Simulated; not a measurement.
Take ZnS in the zinc blende structure (space group F-43m, No. 216; a = 5.443 Å) as the base. Axes: x, y, z lie along the cube axes.

(Cell as relaxed with PBE.)

Levels (PAW): PBE (420 eV, no SOC); r2SCAN (500 eV, spin-orbit coupling left out).

Each level relaxes its own structure.

```tsv
base	PBE	r2SCAN
volume per atom	20.16 Å³	19.56 Å³
lattice parameter a	544.3 pm	538.9 pm
band gap	2.02 eV	2.70 eV
```

It is then changed as follows: a free-standing slab of 7 layers (14 atoms, 2 a layer) is cut normal to [110], with 15 Å of vacuum and the in-plane cell held at bulk.

```tsv
quantity	PBE	r2SCAN
excess energy per area of both faces (slab less bulk energy over the cell's area: twice a surface energy)	0.83 J/m²	[?]
valence-band top at Γ (three highest levels, from the VBM)	0.00, -0.09, -0.14 eV	[?]
shift of the gap caused by the change	+0.24 eV	[?]
```

Q: Predict the r2SCAN column.

A: 
- excess energy per area of both faces (slab less bulk energy over the cell's area: twice a surface energy), r2SCAN: 1.10 J/m²
- valence-band top at Γ (three highest levels, from the VBM), r2SCAN: 0.00, -0.08, -0.14 eV
- shift of the gap caused by the change, r2SCAN: +0.18 eV

PBE's excess energy per area of both faces lies 0.27 J/m² below r2SCAN's; PBE's shift of the gap caused by the change lies 0.06 eV above r2SCAN's. Neither level is exact; r2SCAN is the comparison here, not a measurement.

The excess energy carries the mismatch between the slab's and the bulk's meshes. No phonon test of stability was made.
